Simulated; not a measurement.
Adsorption energy and surface dipole of H on the 1x1 (001) surface of C54 TiSi2 (cut with top plane 2 Si + Ti), one in a 1x1 cell, started at the site 'hollow Si-Si-Ti #2', worked from the runs' numbers; total energies count from the potentials' own zero.

Host crystal: C54 TiSi2, a metal or without a clear band gap (PBE).

Level of theory: RPBE, at the PBE geometry (plane waves to 420 eV, PAW).

Set-up: 13 atoms, 6.4 Å thick at the start under the adsorbate (thin: gaps and levels are the slab's own); mesh 8x8x1; 0.1 eV smearing; dipole correction on; single point; no symmetry held, on the structure that PBE left; no spin, no spin-orbit, no U, no dispersion correction. At the end it is bonded to Si + Ti. In PBE it is, or lies within 0.03 eV of, the lowest of the starts that converged; the order may differ at this level.

```csv
quantity,value
slab with the adsorbate,-15145.296 eV
"clean slab, same cell and mesh",-15129.225 eV
"reference, ½ H2(g)",-16.036 eV
area of the cell,19.88 Å²
change of the step from the bottom to the top vacuum level,0.272 eV
```

Problem. What is the adsorption energy against this reference?

Solution. E(slab + adsorbate) − E(slab) − E(reference) = -0.04 eV, so in this state the adsorbate is more stable than in the reference, at a coverage of 5.03 a nm².

Problem. What dipole does adsorption add to the slab along the outward normal (Helmholtz relation, ε₀ = 0.005526 e/(V·Å))?

Solution. p = −ε₀·A·ΔV = -0.030 e·Å = -0.14 D; its negative end points to the vacuum, which raises the vacuum level.
